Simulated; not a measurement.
A structure of Re-slab on GaN-ML (a run towards one local minimum of the spacing) (GaN-ML a predicted or substrate-bound sheet, here free; layers strained to one cell) off equilibrium:

```yaml
crystal:
  lattice:
    - [8.48505, 0.00000, 0.00000]
    - [-4.24252, 7.34827, 0.00000]
    - [0.00000, 0.00000, 27.77500]
  atoms:
    - { symbol: Ga, position: [0.19048, 0.23810, 0.34203] }
    - { symbol: Ga, position: [0.33333, 0.66667, 0.34203] }
    - { symbol: Ga, position: [0.47619, 0.09524, 0.34203] }
    - { symbol: Ga, position: [0.61905, 0.52381, 0.34203] }
    - { symbol: Ga, position: [0.76190, 0.95238, 0.34203] }
    - { symbol: Ga, position: [0.90476, 0.38095, 0.34203] }
    - { symbol: Ga, position: [0.04762, 0.80952, 0.34203] }
    - { symbol: N, position: [0.23809, 0.04762, 0.34203] }
    - { symbol: N, position: [0.38095, 0.47619, 0.34203] }
    - { symbol: N, position: [0.52381, 0.90476, 0.34203] }
    - { symbol: N, position: [0.66667, 0.33333, 0.34203] }
    - { symbol: N, position: [0.80952, 0.76190, 0.34203] }
    - { symbol: N, position: [0.95238, 0.19048, 0.34203] }
    - { symbol: N, position: [0.09524, 0.61905, 0.34203] }
    - { symbol: Re, position: [0.11111, 0.88889, 0.41764] }
    - { symbol: Re, position: [0.11111, 0.22222, 0.41764] }
    - { symbol: Re, position: [0.11111, 0.55556, 0.41764] }
    - { symbol: Re, position: [0.44444, 0.88889, 0.41764] }
    - { symbol: Re, position: [0.44444, 0.22222, 0.41764] }
    - { symbol: Re, position: [0.44444, 0.55556, 0.41764] }
    - { symbol: Re, position: [0.77778, 0.88889, 0.41764] }
    - { symbol: Re, position: [0.77778, 0.22222, 0.41764] }
    - { symbol: Re, position: [0.77778, 0.55556, 0.41764] }
    - { symbol: Re, position: [0.00000, 0.00000, 0.49775] }
    - { symbol: Re, position: [0.00000, 0.33333, 0.49775] }
    - { symbol: Re, position: [0.00000, 0.66667, 0.49775] }
    - { symbol: Re, position: [0.33333, 0.00000, 0.49775] }
    - { symbol: Re, position: [0.33333, 0.33333, 0.49775] }
    - { symbol: Re, position: [0.33333, 0.66667, 0.49775] }
    - { symbol: Re, position: [0.66667, 0.00000, 0.49775] }
    - { symbol: Re, position: [0.66667, 0.33333, 0.49775] }
    - { symbol: Re, position: [0.66667, 0.66667, 0.49775] }
    - { symbol: Re, position: [0.11111, 0.88889, 0.57786] }
    - { symbol: Re, position: [0.11111, 0.22222, 0.57786] }
    - { symbol: Re, position: [0.11111, 0.55556, 0.57786] }
    - { symbol: Re, position: [0.44444, 0.88889, 0.57786] }
    - { symbol: Re, position: [0.44444, 0.22222, 0.57786] }
    - { symbol: Re, position: [0.44444, 0.55556, 0.57786] }
    - { symbol: Re, position: [0.77778, 0.88889, 0.57786] }
    - { symbol: Re, position: [0.77778, 0.22222, 0.57786] }
    - { symbol: Re, position: [0.77778, 0.55556, 0.57786] }
    - { symbol: Re, position: [0.00000, 0.00000, 0.65797] }
    - { symbol: Re, position: [0.00000, 0.33333, 0.65797] }
    - { symbol: Re, position: [0.00000, 0.66667, 0.65797] }
    - { symbol: Re, position: [0.33333, 0.00000, 0.65797] }
    - { symbol: Re, position: [0.33333, 0.33333, 0.65797] }
    - { symbol: Re, position: [0.33333, 0.66667, 0.65797] }
    - { symbol: Re, position: [0.66667, 0.00000, 0.65797] }
    - { symbol: Re, position: [0.66667, 0.33333, 0.65797] }
    - { symbol: Re, position: [0.66667, 0.66667, 0.65797] }
```

Level of theory: PBE+D3(BJ) (plane waves to 420 eV, PAW). Scalar-relativistic, without spin–orbit coupling. Its k-point mesh 5×5×1, Fermi–Dirac width 0.05 eV. A dipole correction is on.

What forces act on the atoms (eV/Å, in the order given)?


```
atom      Fx      Fy      Fz
----  ------  ------  ------
Ga1    2.069   0.500  -5.203
Ga2    0.000   0.000  -1.044
Ga3    0.667  -1.172  -1.601
Ga4   -1.348   0.008  -1.601
Ga5   -1.467   1.542  -5.203
Ga6    0.681   1.163  -1.601
Ga7   -0.601  -2.042  -5.203
N8    -0.045  -0.010  -1.256
N9     0.384   0.859  -1.973
N10   -0.936  -0.097  -1.973
N11    0.000   0.000  -1.059
N12    0.013   0.044  -1.256
N13    0.031  -0.034  -1.256
N14    0.552  -0.762  -1.973
Re15   0.889   3.002   8.490
Re16  -3.045  -0.731   8.490
Re17  -0.910   1.020   2.738
Re18   1.338   0.278   2.738
Re19  -0.798   0.242   4.144
Re20  -0.428  -1.298   2.738
Re21   2.156  -2.271   8.490
Re22   0.189  -0.812   4.144
Re23   0.609   0.570   4.144
Re24   0.000   0.000  -1.710
Re25  -0.042   0.097  -1.581
Re26   0.159  -0.104  -1.505
Re27   0.105  -0.012  -1.581
Re28   0.010   0.190  -1.505
Re29   0.000   0.000  -0.909
Re30  -0.170  -0.086  -1.505
Re31   0.000   0.000  -1.585
Re32  -0.063  -0.085  -1.581
Re33  -0.039  -0.017   1.571
Re34   0.035  -0.025   1.571
Re35   0.040  -0.012   1.547
Re36  -0.030  -0.028   1.547
Re37  -0.008  -0.010   1.670
Re38  -0.010   0.040   1.547
Re39   0.005   0.043   1.571
Re40   0.013  -0.002   1.670
Re41  -0.005   0.012   1.670
Re42   0.000   0.000  -1.674
Re43  -0.022   0.015  -1.646
Re44   0.004  -0.033  -1.614
Re45   0.023   0.011  -1.646
Re46   0.027   0.021  -1.614
Re47   0.000   0.000  -1.681
Re48  -0.031   0.013  -1.614
Re49   0.000   0.000  -1.680
Re50  -0.002  -0.026  -1.646
```
